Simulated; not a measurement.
Start of a relaxation of fluorite-type NiSi2 (0 0 1) on tetragonal PbTiO3 (0 0 1) (film strained to the substrate, started from cuts of the bulks and a machine-learned relaxation; slabs Pb3Ti3O9 and Ni4Si8, which can lie off the formulas), prepared with a machine-learned potential:

```yaml
crystal:
  lattice:
    - [3.83896, 0.00000, 0.01177]
    - [0.00000, 3.83896, -0.00156]
    - [1.04536, -1.29084, 27.21812]
  atoms:
    - { symbol: Pb, position: [0.98304, 0.99793, 0.07800] }
    - { symbol: Ti, position: [0.45331, 0.56156, 0.18802] }
    - { symbol: O, position: [0.47050, 0.55023, 0.12493] }
    - { symbol: O, position: [0.50378, 0.78861, 0.97043] }
    - { symbol: O, position: [0.98788, 0.48610, 0.03279] }
    - { symbol: Pb, position: [0.93057, 0.08595, 0.26636] }
    - { symbol: Ti, position: [0.39706, 0.62173, 0.37528] }
    - { symbol: O, position: [0.41687, 0.60055, 0.31194] }
    - { symbol: O, position: [0.44722, 0.06833, 0.21012] }
    - { symbol: O, position: [0.94695, 0.56775, 0.21034] }
    - { symbol: Pb, position: [0.86806, 0.13701, 0.45428] }
    - { symbol: Ti, position: [0.23610, 0.56066, 0.54997] }
    - { symbol: O, position: [0.36903, 0.67833, 0.49057] }
    - { symbol: O, position: [0.39168, 0.13056, 0.39695] }
    - { symbol: O, position: [0.89097, 0.63387, 0.39715] }
    - { symbol: Ni, position: [0.06691, 0.59702, 0.76381] }
    - { symbol: Ni, position: [0.58819, 0.10429, 0.66839] }
    - { symbol: Ni, position: [0.00480, 0.74574, 0.97025] }
    - { symbol: Ni, position: [0.53737, 0.09658, 0.86117] }
    - { symbol: Si, position: [0.58602, 0.61569, 0.71410] }
    - { symbol: Si, position: [0.08441, 0.08745, 0.71466] }
    - { symbol: Si, position: [0.11609, 0.06817, 0.61753] }
    - { symbol: Si, position: [0.70450, 0.57506, 0.61631] }
    - { symbol: Si, position: [0.52969, 0.65409, 0.91171] }
    - { symbol: Si, position: [0.02605, 0.23015, 0.91186] }
    - { symbol: Si, position: [0.05142, 0.12790, 0.81500] }
    - { symbol: Si, position: [0.55346, 0.60606, 0.81016] }
```

The numbers are results of PBE (plane waves to 420 eV, PAW), not measurements. Scalar-relativistic, without spin–orbit coupling; the runs are not spin-polarised. Its k-point mesh 8×8×1, Fermi–Dirac width 0.05 eV.

Held fixed: cell quantities a, b, gamma; free forces relaxed under 0.04 eV/Å.

Problem. What does it relax into, and how much energy is released?

Solution. The energy falls by 1.335 eV, and the end has space group P1.

```yaml
crystal:
  lattice:
    - [3.83475, -0.00442, 0.18009]
    - [-0.00512, 3.83359, 0.20297]
    - [2.23673, 0.16000, 27.98973]
  atoms:
    - { symbol: Pb, position: [0.09130, 0.85481, 0.06691] }
    - { symbol: Ti, position: [0.58078, 0.79378, 0.19318] }
    - { symbol: O, position: [0.63972, 0.82154, 0.13131] }
    - { symbol: O, position: [0.35270, 0.46769, 0.96776] }
    - { symbol: O, position: [0.80568, 0.36809, 0.03910] }
    - { symbol: Pb, position: [0.00995, 0.26115, 0.26882] }
    - { symbol: Ti, position: [0.41368, 0.71665, 0.37061] }
    - { symbol: O, position: [0.47041, 0.74277, 0.30895] }
    - { symbol: O, position: [0.55916, 0.28410, 0.21448] }
    - { symbol: O, position: [0.05967, 0.78402, 0.21407] }
    - { symbol: Pb, position: [0.84358, 0.18422, 0.44625] }
    - { symbol: Ti, position: [0.24255, 0.63703, 0.55082] }
    - { symbol: O, position: [0.30468, 0.66696, 0.48842] }
    - { symbol: O, position: [0.39405, 0.20770, 0.39168] }
    - { symbol: O, position: [0.89414, 0.70763, 0.39167] }
    - { symbol: Ni, position: [0.04377, 0.55336, 0.76547] }
    - { symbol: Ni, position: [0.63242, 0.09490, 0.66870] }
    - { symbol: Ni, position: [0.85606, 0.40463, 0.97245] }
    - { symbol: Ni, position: [0.46335, 0.01099, 0.86422] }
    - { symbol: Si, position: [0.58976, 0.57423, 0.71609] }
    - { symbol: Si, position: [0.08845, 0.07414, 0.71643] }
    - { symbol: Si, position: [0.18048, 0.10729, 0.61657] }
    - { symbol: Si, position: [0.68098, 0.61601, 0.61658] }
    - { symbol: Si, position: [0.50641, 0.49289, 0.90939] }
    - { symbol: Si, position: [0.93055, 0.98409, 0.91383] }
    - { symbol: Si, position: [0.00856, 0.03301, 0.81503] }
    - { symbol: Si, position: [0.49912, 0.53368, 0.81331] }
```
